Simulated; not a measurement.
Al2CdS4: response to strain

Start from Al2CdS4 (space group I-4, No. 82).

```xyz
7
Lattice="-2.7606 2.7606 5.0769 2.7606 -2.7606 5.0769 2.7606 2.7606 -5.0769" Properties=species:S:1:pos:R:3 pbc="T T T"
Al     0.0000     0.0000     5.0769
Al     2.7606     0.0000     2.5384
Cd     0.0000     0.0000     0.0000
S      4.0189     1.4804     1.3813
S     -1.2583     1.2802     6.4582
S      1.4804     1.5024    -1.3813
S      1.2802     1.2583     3.6956
```

Cartesian axes are those of the cell as printed.

Strains are applied to the cell and any free atomic positions relax.

Computed with PBEsol, without spin-orbit coupling.

Notes on the quantities. energy relative to the base: free energy F.

| uniaxial strain ε_xx (%) | energy relative to the base (meV/atom) |
|---|---|
| -3 | 3.8 |
| -2.25 | 2.1 |
| -1.5 | ? |
| -0.75 | 0.2 |
| 0 | 0.0 |

Fit ΔE = Aε² + Bε³ (ε in %) to the rows shown and predict the withheld row.

Least squares on the printed values gives A = 0.386 and B = -0.012 meV/atom (largest residual 0.0 meV/atom); this predicts 0.9 meV/atom, and the run gives 0.9 meV/atom, in agreement.

Stability against distortions was not tested.
